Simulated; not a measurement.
Start from GaS in the beta-GaS type structure (space group P6_3/mmc, No. 194; layered, stacked along the Cartesian z axis).

```
CELL_PARAMETERS angstrom
      3.59064     0.00000     0.00000
     -1.79532     3.10958     0.00000
      0.00000     0.00000    15.44873
ATOMIC_POSITIONS crystal
  Ga 0.33333 0.66667 0.17077
  Ga 0.66667 0.33333 0.67077
  Ga 0.66667 0.33333 0.82923
  Ga 0.33333 0.66667 0.32923
  S  0.33333 0.66667 0.60035
  S  0.66667 0.33333 0.10035
  S  0.66667 0.33333 0.39965
  S  0.33333 0.66667 0.89965
```

Cartesian axes are those of the cell as printed.

Level of theory: PBE-D3(BJ) (PAW; 420 eV plane waves; no SOC).

Strains are applied to the cell and any free atomic positions relax.

One change was made to it. Results:

The pressure (mean of the normal stresses, compression positive) goes from zero to -39.6 kbar; the largest internal atomic displacement comes out as 0.174 Å; the energy grows by 47 meV/atom.

Task: Name the change that was made.
A) isotropic strain +4.84 %
B) isotropic strain +0.74 %
C) strain tensor (xx, yy, zz, yz, xz, xy) = (−0.20, +2.14, +0.01, −0.55, −0.32, +0.91) %

Result: A, isotropic strain +4.84 %. For comparison, the energy relative to the base in the other runs: isotropic strain +0.74 % gives +1.3 meV/atom; strain tensor (xx, yy, zz, yz, xz, xy) = (−0.20, +2.14, +0.01, −0.55, −0.32, +0.91) % gives +4.1 meV/atom.

Whether these cells are dynamically stable was not tested.
